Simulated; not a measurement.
The reference is K$_{2}$S in the anti-fluorite structure (space group Fm-3m, No. 225; a = 7.336 Å). Axes: x, y, z lie along the cube axes.

Method: PBEsol, no spin-orbit coupling.

Base values:

| Item | Value |
|---|---|
| Shortest interatomic distance | 6.003 bohr |
| Band gap | 2.35 eV |

It is then changed as follows: the cell is compressed by 2.00 % along z with no lateral relaxation, atoms relaxed at fixed cell.

**Question.** What happens to the shortest interatomic distance?

**Answer.** The shortest interatomic distance shrinks by 0.040 bohr to 5.963 bohr.

**Question.** What does the calculation give for the band gap after the change?

**Answer.** The band gap rises by 0.03 eV (2.35 eV → 2.38 eV).

**Question.** Estimate the effect on the energy relative to the base.

**Answer.** The energy rises by 1.5 meV/atom.

The cells carry an imposed strain or load. No phonon test of stability was made.
